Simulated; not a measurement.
CrCl₂ (Pnnm, No. 58)

Computed with rVV10 (PAW).

Settings: plane-wave cutoff 520 eV, 10×6×6 k mesh (along the axes of the cell as run), Fermi–Dirac smearing 0.01 eV, spin-polarised with parallel moments, scalar-relativistic PAW data made under PBE.

Cell (relaxed at this level):

```cif
data_Cl4Cr2
_chemical_formula_sum 'Cr2 Cl4'
_space_group_name_H-M_alt 'P 1'
_space_group_IT_number 1
_cell_length_a 3.51914
_cell_length_b 5.88157
_cell_length_c 6.55600
_cell_angle_alpha 90.000
_cell_angle_beta 90.000
_cell_angle_gamma 90.000
loop_
_space_group_symop_operation_xyz
  'x, y, z'
loop_
_atom_site_label
_atom_site_type_symbol
_atom_site_fract_x
_atom_site_fract_y
_atom_site_fract_z
_atom_site_occupancy
Cr1 Cr 0.00000 0.00000 0.00000 1
Cr2 Cr 0.50000 0.50000 0.50000 1
Cl1 Cl 0.00000 0.27046 0.35728 1
Cl2 Cl 0.50000 0.77046 0.14272 1
Cl3 Cl 0.50000 0.22954 0.85728 1
Cl4 Cl 0.00000 0.72954 0.64272 1
```
The run started spin-polarised and ended ferromagnetic, with 8.0 μB per cell.

```json
{
 "bulk_modulus": "23.6 GPa",
 "band_gap": "0.36 eV (indirect)",
 "smallest_direct_gap_on_the_k_points_sampled": "0.56 eV",
 "direct gap at Γ": "0.69 eV"
}
```

Note: the magnetic order was assumed, not searched for or taken from measurement; without U or exact exchange, gaps and moments of open d shells tend to come out too small; the bulk modulus comes from volumes at which shape and atoms were relaxed.

It cost roughly 25 core-minutes of CPU time.
